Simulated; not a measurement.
Start of a relaxation of alpha cristobalite (1 0 1) on corundum (0 0 1), 2 anions of the cut taken off so that formal charges cancel (film strained to the substrate, faces as cut), prepared with a machine-learned potential:

```
CELL_PARAMETERS angstrom
      8.32900     0.00000     0.00342
      0.00000     4.80875     0.00693
     -3.11317     2.23940    24.03461
ATOMIC_POSITIONS crystal
  Al 0.52676 0.44413 0.11384
  Al 0.03799 0.94043 0.11518
  Al 0.33530 0.97833 0.04142
  Al 0.85090 0.46104 0.07194
  Al 0.68736 0.94831 0.10241
  Al 0.20036 0.44831 0.10316
  Al 0.39511 0.90707 0.19256
  Al 0.89598 0.40182 0.19550
  O  0.17412 0.13114 0.06918
  O  0.66820 0.63250 0.06720
  O  0.51481 0.14621 0.06754
  O  0.02504 0.64680 0.06780
  O  0.56286 0.76600 0.15896
  O  0.05550 0.26817 0.15685
  O  0.87073 0.75730 0.15664
  O  0.37091 0.27191 0.15922
  O  0.71728 0.23590 0.15618
  O  0.21407 0.73001 0.15968
  O  0.85233 0.10639 0.06792
  O  0.35385 0.62477 0.06873
  Al 0.43699 0.85231 0.30559
  Al 0.93762 0.35076 0.30663
  Al 0.73511 0.89260 0.21292
  Al 0.23719 0.39804 0.21391
  Al 0.59582 0.36237 0.28379
  Al 0.09605 0.86097 0.28491
  Al 0.79759 0.82041 0.37711
  Al 0.29630 0.31482 0.37695
  O  0.57029 0.03231 0.24922
  O  0.06969 0.52852 0.25020
  O  0.41670 0.57408 0.25010
  O  0.91463 0.06886 0.24919
  O  0.46324 0.18501 0.34008
  O  0.96289 0.68122 0.34083
  O  0.76852 0.18177 0.34016
  O  0.27071 0.67936 0.34071
  O  0.61818 0.64432 0.34074
  O  0.11674 0.13925 0.34002
  O  0.26245 0.03356 0.24960
  O  0.76429 0.53127 0.24978
  Al 0.84391 0.76388 0.48715
  Al 0.33175 0.26325 0.48807
  Al 0.63660 0.31094 0.39495
  Al 0.13817 0.80497 0.39800
  Al 0.49375 0.77156 0.47569
  Al 0.00509 0.26711 0.47594
  Al 0.68201 0.25034 0.51879
  Al 0.19250 0.72968 0.54922
  O  0.96954 0.94792 0.43075
  O  0.47669 0.44438 0.43370
  O  0.81482 0.47748 0.43328
  O  0.31864 0.98185 0.43095
  O  0.35717 0.58089 0.52213
  O  0.86388 0.07854 0.52261
  O  0.67985 0.60540 0.52221
  O  0.17806 0.08461 0.52210
  O  0.50764 0.06549 0.52285
  O  0.01565 0.56447 0.52075
  O  0.66143 0.95493 0.43342
  O  0.16229 0.43975 0.43113
  O  0.20679 0.68553 0.62200
  Si 0.91801 0.64890 0.74878
  Si 0.42893 0.03370 0.72127
  Si 0.76151 0.18718 0.69401
  Si 0.22883 0.56068 0.68467
  O  0.06896 0.59564 0.71610
  O  0.76011 0.48873 0.71959
  O  0.49606 0.10711 0.78419
  O  0.87167 0.98181 0.74209
  O  0.37687 0.70933 0.72287
  O  0.95596 0.54130 0.81409
  O  0.27391 0.22660 0.69466
  O  0.57587 0.08295 0.68281
  Si 0.62897 0.60806 0.90805
  Si 0.19092 0.95233 0.91179
  Si 0.47173 0.13172 0.84856
  Si 0.98232 0.45942 0.88110
  O  0.81661 0.52635 0.90640
  O  0.50347 0.45457 0.86321
  O  0.29907 0.00600 0.96804
  O  0.60868 0.94279 0.88994
  O  0.13511 0.62731 0.90918
  O  0.01927 0.12896 0.89634
  O  0.28981 0.03666 0.85794
```

Computed with PBE (plane waves to 420 eV, PAW). Spin–orbit coupling is left out; the runs are not spin-polarised. Its k-point mesh 3×5×1, Fermi–Dirac width 0.05 eV.

Held fixed: cell quantities a, b, gamma; free forces relaxed under 0.04 eV/Å.

Task: What does it relax into, and how much energy is released?

Result: The energy falls by 6.207 eV, and the end has space group P1.

```
CELL_PARAMETERS angstrom
      8.32801     0.00040    -0.12875
      0.00011     4.80871     0.02194
     -3.49405     2.31453    23.90709
ATOMIC_POSITIONS crystal
  Al 0.50072 0.46817 0.11797
  Al 0.02417 0.98180 0.10270
  Al 0.31853 0.00919 0.03877
  Al 0.80499 0.49763 0.04599
  Al 0.65952 0.98546 0.10289
  Al 0.17340 0.47853 0.10131
  Al 0.36115 0.90783 0.19479
  Al 0.88280 0.32896 0.20165
  O  0.15280 0.17328 0.06119
  O  0.71453 0.56933 0.97535
  O  0.49168 0.18473 0.06928
  O  0.99055 0.66633 0.06604
  O  0.53473 0.76456 0.16402
  O  0.03378 0.26283 0.15700
  O  0.67879 0.63375 0.08955
  O  0.34359 0.27926 0.15914
  O  0.70494 0.17664 0.16470
  O  0.17907 0.74538 0.15644
  O  0.82461 0.13224 0.06952
  O  0.33297 0.65956 0.06989
  Al 0.41517 0.84145 0.30937
  Al 0.91853 0.33434 0.31292
  Al 0.69262 0.87644 0.22294
  Al 0.21229 0.39097 0.21400
  Al 0.57087 0.35306 0.28863
  Al 0.07836 0.83940 0.28926
  Al 0.78405 0.80125 0.38199
  Al 0.28345 0.29886 0.38134
  O  0.53770 0.02828 0.25346
  O  0.04156 0.51534 0.24811
  O  0.38983 0.56792 0.25123
  O  0.89131 0.02809 0.25328
  O  0.44534 0.17201 0.34332
  O  0.94645 0.66444 0.34382
  O  0.75070 0.16559 0.34285
  O  0.25193 0.66346 0.34256
  O  0.60175 0.63021 0.34215
  O  0.10057 0.12451 0.34266
  O  0.23508 0.02437 0.25050
  O  0.74248 0.50914 0.24934
  Al 0.84007 0.74490 0.49183
  Al 0.33045 0.24460 0.49171
  Al 0.62508 0.29105 0.40008
  Al 0.12692 0.78895 0.40287
  Al 0.49192 0.75078 0.48007
  Al 0.00104 0.25007 0.48130
  Al 0.68447 0.22792 0.52892
  Al 0.19836 0.71229 0.55182
  O  0.96083 0.93069 0.43476
  O  0.46603 0.43003 0.43581
  O  0.80808 0.46141 0.43613
  O  0.31080 0.96505 0.43441
  O  0.35846 0.56133 0.52537
  O  0.86386 0.05954 0.52770
  O  0.68075 0.58299 0.52723
  O  0.17907 0.06784 0.52621
  O  0.50935 0.04426 0.52706
  O  0.01675 0.54696 0.52617
  O  0.65331 0.93053 0.43609
  O  0.15365 0.42268 0.43452
  O  0.24063 0.67540 0.62673
  Si 0.92143 0.70931 0.74699
  Si 0.41652 0.06901 0.72419
  Si 0.70269 0.22656 0.73174
  Si 0.22130 0.59841 0.68915
  O  0.04157 0.67529 0.70271
  O  0.74810 0.54997 0.72892
  O  0.57199 0.14122 0.78153
  O  0.86501 0.03835 0.74381
  O  0.36377 0.75102 0.73289
  O  0.99766 0.59503 0.80946
  O  0.25947 0.26813 0.71497
  O  0.55439 0.14803 0.68337
  Si 0.75602 0.61212 0.91385
  Si 0.27204 0.95562 0.90396
  Si 0.58807 0.13982 0.85527
  Si 0.07272 0.46611 0.87313
  O  0.94028 0.50524 0.91359
  O  0.62974 0.45612 0.86662
  O  0.31954 0.01988 0.96674
  O  0.73814 0.93808 0.88395
  O  0.23750 0.62747 0.89483
  O  0.11155 0.13759 0.87111
  O  0.41264 0.03723 0.86432
```
